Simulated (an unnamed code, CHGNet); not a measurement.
# Segregation of Al: Si (diamond structure), Σ17 (223) [1-10] symmetric tilt

One Al atom replaces one Si atom in a bicrystal of 62 atoms (one solute to 62 Å² of one boundary, a high coverage); atoms relaxed, cell held. The cell is only 3.9 Å deep along the tilt axis, so the Al atoms stand in rows 3.9 Å apart, and the boundary can't reconstruct with a longer period along that axis; the energies are for this structure, not for a lone Al atom at a fully reconstructed boundary. Energies count from the site farthest from both boundaries, which lies only 5.1 Å away; negative means that the solute is drawn to the site. The cell is neutral, and spin is allowed where the electrons are odd. 

Levels: PBE (unnamed code, plane waves, PAW) and the machine-learned potential CHGNet 0.3.0. Scalar-relativistic, no spin-orbit coupling.

| distance (Å) | PBE (eV) | CHGNet (eV) |
|---|---|---|
| 0.00 | -0.79 | -0.24 |
| 0.00 | -0.79 | -0.24 |
| 1.23 | -0.51 | -0.18 |
| 1.93 | -0.06 | 0.01 |
| 5.11 | 0.00 | 0.00 |
